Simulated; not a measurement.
Start of a relaxation of (MgO)17/(TiC)3 rock salt (001) superlattice on MgO:

```
CELL_PARAMETERS angstrom
      3.00776     0.00000     0.00000
      0.00000     3.00776     0.00000
      0.00000     0.00000    42.76578
ATOMIC_POSITIONS crystal
  Mg 0.00000 0.00000 0.00000
  O  0.50000 0.50000 0.00000
  Mg 0.50000 0.50000 0.04973
  O  0.00000 0.00000 0.04973
  Mg 0.00000 0.00000 0.09946
  O  0.50000 0.50000 0.09946
  Mg 0.50000 0.50000 0.14919
  O  0.00000 0.00000 0.14919
  Mg 0.00000 0.00000 0.19893
  O  0.50000 0.50000 0.19893
  Mg 0.50000 0.50000 0.24866
  O  0.00000 0.00000 0.24866
  Mg 0.00000 0.00000 0.29839
  O  0.50000 0.50000 0.29839
  Mg 0.50000 0.50000 0.34812
  O  0.00000 0.00000 0.34812
  Mg 0.00000 0.00000 0.39785
  O  0.50000 0.50000 0.39785
  Mg 0.50000 0.50000 0.44758
  O  0.00000 0.00000 0.44758
  Mg 0.00000 0.00000 0.49731
  O  0.50000 0.50000 0.49731
  Mg 0.50000 0.50000 0.54705
  O  0.00000 0.00000 0.54705
  Mg 0.00000 0.00000 0.59678
  O  0.50000 0.50000 0.59678
  Mg 0.50000 0.50000 0.64651
  O  0.00000 0.00000 0.64651
  Mg 0.00000 0.00000 0.69624
  O  0.50000 0.50000 0.69624
  Mg 0.50000 0.50000 0.74597
  O  0.00000 0.00000 0.74597
  Mg 0.00000 0.00000 0.79570
  O  0.50000 0.50000 0.79570
  Ti 0.50000 0.50000 0.84633
  C  0.00000 0.00000 0.84633
  Ti 0.00000 0.00000 0.89785
  C  0.50000 0.50000 0.89785
  Ti 0.50000 0.50000 0.94937
  C  0.00000 0.00000 0.94937
```

Calculation: PBE (plane waves to 420 eV, PAW). Spin–orbit coupling is left out; the runs are not spin-polarised. Its k-point mesh 12×12×1, Fermi–Dirac width 0.05 eV.

Held fixed: cell quantities a, b, angles; free forces relaxed under 0.02 eV/Å.

Q: What does it relax into, and how much energy is released?

A: The energy falls by 0.111 eV, and the end has space group P4/mmm, which the start had and the run cannot lower.

```
CELL_PARAMETERS angstrom
      3.00776     0.00000     0.00000
      0.00000     3.00776     0.00000
      0.00000     0.00000    42.96893
ATOMIC_POSITIONS crystal
  Mg 0.00000 0.00000 0.00177
  O  0.50000 0.50000 0.00191
  Mg 0.50000 0.50000 0.05142
  O  0.00000 0.00000 0.05141
  Mg 0.00000 0.00000 0.10090
  O  0.50000 0.50000 0.10091
  Mg 0.50000 0.50000 0.15039
  O  0.00000 0.00000 0.15039
  Mg 0.00000 0.00000 0.19988
  O  0.50000 0.50000 0.19988
  Mg 0.50000 0.50000 0.24938
  O  0.00000 0.00000 0.24937
  Mg 0.00000 0.00000 0.29887
  O  0.50000 0.50000 0.29887
  Mg 0.50000 0.50000 0.34836
  O  0.00000 0.00000 0.34836
  Mg 0.00000 0.00000 0.39785
  O  0.50000 0.50000 0.39785
  Mg 0.50000 0.50000 0.44734
  O  0.00000 0.00000 0.44734
  Mg 0.00000 0.00000 0.49684
  O  0.50000 0.50000 0.49684
  Mg 0.50000 0.50000 0.54633
  O  0.00000 0.00000 0.54633
  Mg 0.00000 0.00000 0.59582
  O  0.50000 0.50000 0.59582
  Mg 0.50000 0.50000 0.64531
  O  0.00000 0.00000 0.64531
  Mg 0.00000 0.00000 0.69480
  O  0.50000 0.50000 0.69480
  Mg 0.50000 0.50000 0.74429
  O  0.00000 0.00000 0.74429
  Mg 0.00000 0.00000 0.79393
  O  0.50000 0.50000 0.79379
  Ti 0.50000 0.50000 0.84730
  C  0.00000 0.00000 0.84689
  Ti 0.00000 0.00000 0.89785
  C  0.50000 0.50000 0.89785
  Ti 0.50000 0.50000 0.94840
  C  0.00000 0.00000 0.94881
```
